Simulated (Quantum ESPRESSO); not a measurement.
Quick settings and what they miss: Ti3In (Fm-3m, 4 atoms in the cell)

Self-consistent single point.

```yaml
crystal:
  lattice:
    - [0.00000, 3.40309, 3.40309]
    - [3.40309, 0.00000, 3.40309]
    - [3.40309, 3.40309, 0.00000]
  atoms:
    - { symbol: Ti, position: [0.75000, 0.75000, 0.75000] }
    - { symbol: Ti, position: [0.25000, 0.25000, 0.25000] }
    - { symbol: Ti, position: [0.00000, 0.00000, 0.00000], spin: 1.0 }
    - { symbol: In, position: [0.50000, 0.50000, 0.50000] }
```
(The spins are starting values, not results.)

Method: LDA (PZ), GBRV 1.5 ultrasoft (LDA) pseudopotentials (plane waves; Quantum ESPRESSO).

Base settings: ecutwfc = 50 Ry; ecutrho = 400 Ry; occupations = smearing; smearing = methfessel-paxton; degauss = 0.0036749 Ry; nspin = 2; potentials = {Ti1: ti_lda_v1.4.uspp.F.UPF, Ti2: ti_lda_v1.4.uspp.F.UPF, In: in_lda_v1.4.uspp.F.UPF}; K_POINTS = automatic 6 6 6 0 0 0; conv_thr = 1e-10 Ry; mixing_beta = 0.3.

Tight run (finer mesh or higher cutoff; not a proven limit): ecutwfc: 50 Ry → 70 Ry; ecutrho: 400 Ry → 560 Ry; conv_thr: 1e-10 Ry → 7.3e-11 Ry; K_POINTS: automatic 6 6 6 0 0 0 → automatic 9 9 9 0 0 0. It gave Fermi level (on the code's own zero) 11.73 eV; pressure -14.93 GPa; size of the cell's spin moment 1.24 μB; site moments (μB, in the program's spheres or projections) Ti 0.13, Ti 0.13, Ti 0.74, In -0.01.

Quick runs, as changes from the base:
- A: the base itself
- B: ecutwfc: 50 Ry → 25 Ry; ecutrho: 400 Ry → 200 Ry; smearing: methfessel-paxton → gaussian; degauss: 0.0036749 Ry → 0.0099958 Ry; conv_thr: 1e-10 Ry → 7.3e-06 Ry; K_POINTS: automatic 6 6 6 0 0 0 → automatic 8 8 8 0 0 0
- C: ecutwfc: 50 Ry → 35 Ry; ecutrho: 400 Ry → 280 Ry; degauss: 0.0036749 Ry → 0.019992 Ry; K_POINTS: automatic 6 6 6 0 0 0 → automatic 8 8 8 0 0 0

Energies are extrapolated to zero smearing width, which holds to low order in the width alone (under cold and Methfessel-Paxton smearing the free energy itself is taken).

Dashes: pressure of B, not trusted under this conv_thr with d or f elements.

The count of work is k-points × plane waves × bands × iterations; it is no time. Core times come from one kind of shared machine and are given to one figure; runs under 30 s give none.

The starting cell comes from a database of computed structures (which also holds hypothetical and non-ambient phases and stackings), without a prior relaxation at this level. Its lattice was rescaled by a random factor within 2.5 % of one. Only one of the three Ti atoms was given a starting moment; the Ti moments came out parallel, and no other magnetic order was tried. In the base run, with a pressure of about -14 GPa the cell is away from its equilibrium volume at this level.

```csv
run,energy less tight (meV/atom),pressure less tight (GPa),size of the net moment less tight (μB/atom),count of work / tight,core time / tight (rough)
A,16.1,0.55,0.03,0.24,0.4
B,538.8,–,0.04,0.091,0.1
C,35.6,0.69,0.10,0.25,0.3
```

Among the runs at the tight run's level, the energy misses run from 16.1 to 538.8 meV/atom.

Left out of this page: 2 runs of the series outside the window shown, repeating another row's setting, or not comparable; 1 run of the series failed or unconverged.
